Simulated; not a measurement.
Consider P in the black-P type structure (space group Cmce, No. 64; layered, stacked along the Cartesian y axis).

```yaml
crystal:
  lattice:
    - [1.67496, -4.94909, 0.00000]
    - [1.67496, 4.94909, 0.00000]
    - [0.00000, 0.00000, 3.82668]
  atoms:
    - { symbol: P, position: [0.88882, 0.11118, 0.05683] }
    - { symbol: P, position: [0.11118, 0.88882, 0.94317] }
    - { symbol: P, position: [0.38882, 0.61118, 0.44317] }
    - { symbol: P, position: [0.61118, 0.38882, 0.55683] }
```

Cartesian axes are those of the cell as printed. This cell, relaxed at the level below, is much too short along z and metallic; real black phosphorus at ambient pressure is a semiconductor, so the results describe this contracted state.

The values are results of plane-wave PAW DFT at the PBEsol-D3(BJ) level (unnamed code 420 eV), no spin-orbit coupling, not measurements.

For the base:

| Property | Result |
|---|---|
| Pressure | 0.0 GPa |
| Shortest interatomic distance | 2.234 Å |

Modification: the symmetric strain tensor [-0.0059 0.0092 -0.0009; 0.0092 0.0082 -0.0067; -0.0009 -0.0067 0.0101], atoms relaxed at fixed cell.

### Question
What happens to the largest internal atomic displacement, pressure, energy relative to the base and shortest interatomic distance?

### Answer
The largest internal atomic displacement amounts to 0.031 Å; the pressure (mean of the normal stresses, compression positive) goes from zero to -0.3 GPa; the energy goes up by 1.0 meV/atom; the shortest interatomic distance drops by 0.005 Å (2.234 Å → 2.229 Å).

Without a gap, meshes like the base's 15×15×12 leave anisotropic stresses uncertain by several tenths of a GPa, and small strain energies with them. Stability against distortions was not tested.
